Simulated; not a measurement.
The reference is TiC in the rock salt structure (space group Fm-3m, No. 225; a = 4.333 Å; relaxed with 0.1 eV smearing). Axes: x, y, z lie along the cube axes.

Calculations: DFT with PBE, PAW potentials and a 420 eV plane-wave cutoff, no spin-orbit coupling, earlier PAW set.

For the base:

The pressure is 0.0 GPa.

Perturbation: tensile biaxial strain of 0.84 % in the plane normal to [001], as in epitaxy on a mismatched substrate; the out-of-plane cell vector and the atoms relax.

Task: How does this affect the pressure?

Result: The pressure (mean of the normal stresses, compression positive) goes from zero to -3.1 GPa.

Task: Estimate the effect on the ratio −ε⊥/ε∥.

Result: The ratio −ε⊥/ε∥ comes out as 0.47.

Whether these cells are dynamically stable was not tested. All final runs are without spin polarisation.
